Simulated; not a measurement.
# NiSi2: pressure series

The parent structure is NiSi$_{2}$ (space group Fm-3m, No. 225; a = 5.387 Å; non-magnetic).

Cell and atoms are relaxed at each pressure.

Computed with r2SCAN (PAW; 500 eV plane waves; without spin-orbit coupling).

Notes on the quantities. enthalpy: H = E + PV relative to the base's energy.

```json
[
 {"variant": "base", "volume per atom": "13.03 Å³", "enthalpy": "–"},
 {"variant": "pressure −2 GPa", "volume per atom": "13.19 Å³", "enthalpy": "-0.16 eV/atom"},
 {"variant": "pressure −1 GPa", "volume per atom": "(withheld)", "enthalpy": "-0.08 eV/atom"},
 {"variant": "pressure 0.3 GPa", "volume per atom": "13.00 Å³", "enthalpy": "+0.02 eV/atom"},
 {"variant": "pressure 0.7 GPa", "volume per atom": "12.97 Å³", "enthalpy": "+0.06 eV/atom"},
 {"variant": "pressure 1.5 GPa", "volume per atom": "12.91 Å³", "enthalpy": "+0.12 eV/atom"},
 {"variant": "pressure 3 GPa", "volume per atom": "12.80 Å³", "enthalpy": "+0.24 eV/atom"},
 {"variant": "pressure 5 GPa", "volume per atom": "12.65 Å³", "enthalpy": "+0.40 eV/atom"},
 {"variant": "pressure 7.5 GPa", "volume per atom": "12.49 Å³", "enthalpy": "+0.60 eV/atom"},
 {"variant": "pressure 10 GPa", "volume per atom": "12.34 Å³", "enthalpy": "+0.79 eV/atom"}
]
```

Q: What belongs in the blanks?

A: 
- pressure −1 GPa, volume per atom: 13.11 Å³

Load acts through the strain it causes; cell and atoms are relaxed under it. No phonon test of stability was made. No other phases were tried under pressure. Seeded moments were not kept for the base. The final runs are not spin-polarised.
